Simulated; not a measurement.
We consider BaF2 (P6₃/mmc, No. 194, 6 atoms in the cell; start mp-8644; a measured phase of this formula has another space group), described by PBEsol+SOC (plane waves, PAW).

Run with plane-wave cutoff 520 eV, 12×12×6 k mesh (along the axes of the cell as run), Fermi–Dirac smearing 0.01 eV, PAW data made under PBE.

Cell (relaxed with PBEsol):

BaF2 is modelled in the hexagonal space group P6₃/mmc (No. 194), Pearson symbol hP6. Conventional cell: a = b = 4.3575 Å, c = 5.9955 Å, α = β = 90.00°, γ = 120.00°. Ba on 2c has 3 F at 2.516 Å and 8 F at 2.928–2.998 Å. F1 on 2a has 6 Ba at 2.928 Å (octahedral). F2 on 2d sees 3 Ba at 2.516 Å and 2 Ba at 2.998 Å (trigonal bipyramidal). (Neighbours: up to the widest gap in distance over summed covalent radii, below 1.35, at either atom; cation-cation and far metal-metal contacts left out.)

Question: Predict the band gap, smallest direct gap on the k points sampled and direct gap at Γ.

Answer: 
- band gap: 5.98 eV (indirect)
- smallest direct gap on the k points sampled: 6.18 eV
- direct gap at Γ: 6.27 eV

Static lattice: no zero-point or thermal effects.

A start named mp-… is a Materials Project structure, which need not be a measured phase.
